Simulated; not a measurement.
Structures of equal composition on the (110) surface of germanium: Si on all surface atoms, no caps; Si on all atoms bonded under the surface atoms, no caps. The slabs share one bottom face, and each structure is named by its start. These are constructed structures in small cells; real faces may alloy, dewet or reconstruct in larger ones, and not all known structures of the face are among them. Slabs of about 15 Å, Fermi-Dirac smearing of 0.025 eV. Bottom of the slabs: built like the top, H on every dangling bond, free. Relaxed from the named starts with their symmetry kept, which holds the two top atoms of the cell at one height, so that the surface chains could not buckle; buckled forms may lie lower and were not tried. Meshes of like density; energies extrapolated to zero smearing; spin only where a row says so; no spin-orbit coupling, no U. Brackets mark spin-polarised runs, whose order is one that fits the cell. Where a second, spin-polarised start was run, the lower counts.

Level of theory: PBE (plane waves to 420 eV, PAW).

Question: Rank these by energy per 1x1 cell (lowest first), as PBE gives it.

Answer: Si on all atoms bonded under the surface atoms, no caps (0.000 eV, no gap on the mesh), Si on all surface atoms, no caps (0.250 eV, no gap on the mesh)
